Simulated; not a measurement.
Terminations of the (0001) surface of hcp Os, measured from the surface 'a pseudomorphic layer of Co in the host's stacking'. Atoms come from or go to: Co: hcp Co, ferromagnetic, Cr: bcc Cr, antiferromagnetic, Os: hcp Os, Pt: fcc Pt, Rh: fcc Rh, Ru: hcp Ru, Si: silicon, Sn: beta tin, Ti: hcp Ti, V: bcc V, Zn: hcp Zn. ΔE is the energy of forming the row's surface from that one (negative: more stable at these reservoirs); the vacuum level's shift is aligned on the shared bottom. No zero-point or thermal terms. These are constructed structures in small cells; real faces may alloy, dewet or reconstruct in larger ones, and not all known structures of the face are among them. Slabs of about 13 Å with all that they carry, Fermi-Dirac smearing of 0.1 eV. Bottom of the slabs: a bare face, its two planes held. Relaxed from the named starts with such symmetry as they have, on meshes of like density; energies extrapolated to zero smearing; no spin-orbit coupling, no U. Spin-polarised runs, if any, are marked in brackets, and their order is one that fits the cell; the Co-covered starting surface was also run with spin, and the others ran without. A dash marks a value that is undefined for that row (no clear gap, or no work function of a gapped slab) or was not read reliably on its mesh.

Calculation: PBE (plane waves to 420 eV, PAW).

```csv
surface,atoms added per 1x1,ΔE per 1x1 (eV),shift of the vacuum level (eV),work function (eV)
a pseudomorphic layer of Sn in the host's stacking,"-1 Co, +1 Sn",0.29,-0.98,3.58
a layer of Sn in place of the second plane,"-1 Co, -1 Os, +1 Sn",2.47,1.00,5.47
a layer of Rh in place of the second plane,"-1 Co, -1 Os, +1 Rh",0.23,1.01,5.56
a layer of Si in place of the second plane,"-1 Co, -1 Os, +1 Si",[?],0.78,5.26
"a pseudomorphic layer of Cr in the host's stacking [spin start, no net moment]","-1 Co, +1 Cr",[?],0.08,4.59
a layer of Ru in place of the second plane,"-1 Co, -1 Os, +1 Ru",0.00,0.80,5.34
"a layer of V in place of the second plane [spin start, no net moment]","-1 Co, -1 Os, +1 V",-0.35,0.28,4.77
a pseudomorphic layer of Ti in the host's stacking,"-1 Co, +1 Ti",-0.37,-0.11,4.43
a pseudomorphic layer of Pt in the host's stacking,"-1 Co, +1 Pt",-0.67,0.86,5.40
a pseudomorphic layer of Zn in the host's stacking,"-1 Co, +1 Zn",[?],0.03,4.57
a layer of Ti in place of the second plane,"-1 Co, -1 Os, +1 Ti",-0.39,0.45,4.95
a layer of Pt in place of the second plane,"-1 Co, -1 Os, +1 Pt",[?],1.10,5.64
```

Complete the blanks.


- a layer of Si in place of the second plane, ΔE per 1x1 (eV): -0.29
- a pseudomorphic layer of Cr in the host's stacking [spin start, no net moment], ΔE per 1x1 (eV): 0.41
- a pseudomorphic layer of Zn in the host's stacking, ΔE per 1x1 (eV): -0.77
- a layer of Pt in place of the second plane, ΔE per 1x1 (eV): 0.56
